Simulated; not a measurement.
## Step by step: formation energy of BeC2 (I4/mmm) from the elements

Consider the formation energy of BeC2 (I4/mmm) from the elements. Reaction: 2 C (graphite) + Be (hcp) → BeC2 (I4/mmm). The sign is products less reactants. The value is per atom of the solid.

BeC2 (I4/mmm), 3 atoms in the cell; this is a structure built by hand that this text hasn't matched to a measured one. Conventional cell: a = b = 3.6828 Å, c = 4.6373 Å, α = β = γ = 90.00°.

The program with PAW potentials; structures come from PBE+D3(BJ) relaxations, nuclei static, no net charge. The program runs with its default PAW set. Other levels take these structures. The lattices are those relaxed with PBE+D3(BJ), so at other levels the solids can be strained. A dispersion term (D3(BJ), or D4 for r2SCAN) was computed beside these levels and is taken off wherever the name lacks it.

Total energies of the cells in eV, at zero smearing width. They compare only within one column; the weights balance every element.

```
cell           atoms  weight       r2SCAN
-------------  -----  ------  -----------
BeC2 (I4/mmm)      3      +2   -594.34784
C (graphite)       4      −1  -1006.66207
Be (hcp)           2      −1   -186.65115
```

r2SCAN: 2 × (-594.34784) − (-1006.66207) − (-186.65115) = 4.618 eV; dividing by 6 atoms gives 0.77 eV/atom.

What follows from the r2SCAN value: A formula unit of BeC2 has 3 atoms, so it forms with 0.7696 × 3 = 2.309 eV, or 222.8 kJ/mol at 96.485 kJ/mol per eV.
